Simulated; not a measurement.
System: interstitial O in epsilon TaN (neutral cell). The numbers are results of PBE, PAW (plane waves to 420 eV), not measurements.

72-site cell at the relaxed PBE lattice, a 2×2×2 k-point mesh shifted by half a step along c, smearing 0.10 eV, spin-restricted, no finite-size correction. Static, classical nuclei. Spin-orbit coupling is left out. Sites that were not tried may lie lower.

Barriers: single points on a 3×3×3 k-point mesh shifted by half a step along c at the bands' geometries (they differ from the bands' own by up to 0.17 eV, and are uncertain by about as much).

The step: a direct jump of one O atom. Atoms about the jump, Cartesian Å from the middle of the jump, before and after:

```json
[
 {"atom": "O1", "x0": "0.00", "y0": "-1.13", "z0": "0.00", "x1": "0.00", "y1": "1.13", "z1": "0.00"},
 {"atom": "Ta2", "x0": "-0.67", "y0": "0.04", "z0": "1.52", "x1": "-0.67", "y1": "-0.04", "z1": "1.52"},
 {"atom": "Ta3", "x0": "-0.68", "y0": "0.04", "z0": "-1.52", "x1": "-0.68", "y1": "-0.04", "z1": "-1.52"},
 {"atom": "N4", "x0": "1.43", "y0": "0.04", "z0": "1.51", "x1": "1.43", "y1": "-0.04", "z1": "1.51"},
 {"atom": "N5", "x0": "1.43", "y0": "0.04", "z0": "-1.51", "x1": "1.43", "y1": "-0.04", "z1": "-1.51"},
 {"atom": "Ta6", "x0": "1.97", "y0": "1.51", "z0": "0.00", "x1": "2.02", "y1": "1.52", "z1": "0.00"},
 {"atom": "Ta7", "x0": "2.02", "y0": "-1.52", "z0": "0.00", "x1": "1.97", "y1": "-1.51", "z1": "0.00"},
 {"atom": "N8", "x0": "-1.73", "y0": "-1.78", "z0": "1.51", "x1": "-1.69", "y1": "-1.80", "z1": "1.47"},
 {"atom": "N9", "x0": "-1.69", "y0": "1.80", "z0": "1.47", "x1": "-1.73", "y1": "1.78", "z1": "1.51"},
 {"atom": "N10", "x0": "-1.69", "y0": "1.80", "z0": "-1.47", "x1": "-1.73", "y1": "1.78", "z1": "-1.51"},
 {"atom": "N11", "x0": "-1.73", "y0": "-1.78", "z0": "-1.51", "x1": "-1.69", "y1": "-1.80", "z1": "-1.47"},
 {"atom": "N12", "x0": "0.94", "y0": "2.75", "z0": "-1.46", "x1": "0.96", "y1": "2.80", "z1": "-1.47"},
 {"atom": "N13", "x0": "0.93", "y0": "2.75", "z0": "1.46", "x1": "0.96", "y1": "2.80", "z1": "1.47"},
 {"atom": "N14", "x0": "0.96", "y0": "-2.80", "z0": "1.47", "x1": "0.93", "y1": "-2.75", "z1": "1.46"},
 {"atom": "N15", "x0": "0.96", "y0": "-2.80", "z0": "-1.47", "x1": "0.94", "y1": "-2.75", "z1": "-1.46"}
]
```

### Question
Where do these atoms stand at the saddle point, and how high is it?

### Answer

```
atom      x      y      z
----  -----  -----  -----
O1     0.11   0.00   0.00
Ta2   -0.72   0.00   1.72
Ta3   -0.72   0.00  -1.72
N4     1.45   0.00   1.68
N5     1.46   0.00  -1.67
Ta6    1.97   1.48   0.00
Ta7    1.97  -1.48   0.00
N8    -1.67  -1.78   1.46
N9    -1.67   1.78   1.46
N10   -1.67   1.78  -1.46
N11   -1.67  -1.78  -1.46
N12    0.92   2.73  -1.45
N13    0.92   2.73   1.45
N14    0.92  -2.72   1.45
N15    0.92  -2.72  -1.45
```
It lies 3.66 eV above the start and 3.66 eV above the end. The saddle point's order was not checked, and it lies on a symmetry element of the cell, where a band can be held.
